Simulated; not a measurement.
Starting structure for a constructed model of the (110) surface of bcc Nb, a cell of two sites (a+b, b-a) layer of Sn, one a cell, on the site that continues the host's stacking (bottom of the slab: a bare face, its two planes held).

```xyz
13
Lattice="1.9115 2.7033 0.0000 -3.8231 2.7033 0.0000 0.0000 0.0000 30.5000" Properties=species:S:1:pos:R:3 pbc="T T T"
Nb     0.9558     1.3517     8.0571
Nb    -1.9115     1.3517     8.0571
Nb     0.0000     0.0000    10.3983
Nb    -0.9558     2.7033    10.3983
Nb     0.9558     1.3517    12.7395
Nb    -1.9115     1.3517    12.7395
Nb     0.0000     0.0000    15.0806
Nb    -0.9558     2.7033    15.0806
Nb     0.9558     1.3517    17.4218
Nb    -1.9115     1.3517    17.4218
Nb     0.0000     0.0000    19.7629
Nb    -0.9558     2.7033    19.7629
Sn     0.9558     1.3517    22.4429
```

Calculation: PBE (plane waves to 420 eV, PAW).

Slab: 13 atoms, 14.4 Å thick at the start; k 11x8x1, smearing 0.1 eV, dipole-corrected; 4 atoms held, the rest relaxed; symmetry of the start imposed; no spin, no spin-orbit, no U. Held atoms (counted from 1): 1, 2, 3, 4.

Problem. Which atoms move most when this structure relaxes, how far, and what energy is gained?

Solution. the energy falls by 0.15 eV. It is one candidate, not shown to be the stable structure of the face. Moves over a fifth of the largest (Å, atoms counted from 1):

```csv
atom,Δx,Δy,Δz
Sn13,0.00,0.00,-0.34
Nb11,0.00,0.00,-0.08
```

Path of the relaxation:

| step | E − E_final (eV) | largest force component (eV/Å) |
|---|---|---|
| 1 | 0.153 | 0.920 |
| 2 | 0.020 | 0.308 |
| 3 | 0.007 | 0.161 |
| 4 | 0.001 | 0.061 |
| 5 | 0.000 | 0.009 |
| 6 | 0.000 | 0.009 |
